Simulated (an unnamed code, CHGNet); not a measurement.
For LaBr₃ (P6₃/m, No. 176), the machine-learned potential CHGNet 0.3.0 (trained on PBE and PBE+U data) gives:

```
Item                              Value
------------------------------  -------
equilibrium lattice constant a  8.097 Å
lattice parameter c             4.564 Å
```

Problem. What does r²SCAN (unnamed code, plane waves, PAW) give for the same quantities?

Solution. 
- lattice constant a: 8.073 Å (shrinks by 0.3 %)
- lattice parameter c: 4.514 Å (decreases by 1.1 %)

Changes are worked out from the printed values.

Unless a cell is named, each level is at its own relaxed cell (CHGNet 0.3.0 32.39, r²SCAN 31.84 Å³/atom).

The unnamed code's density-functional and Hartree–Fock values are scalar-relativistic unless marked +SOC, with PAW data made under PBE.
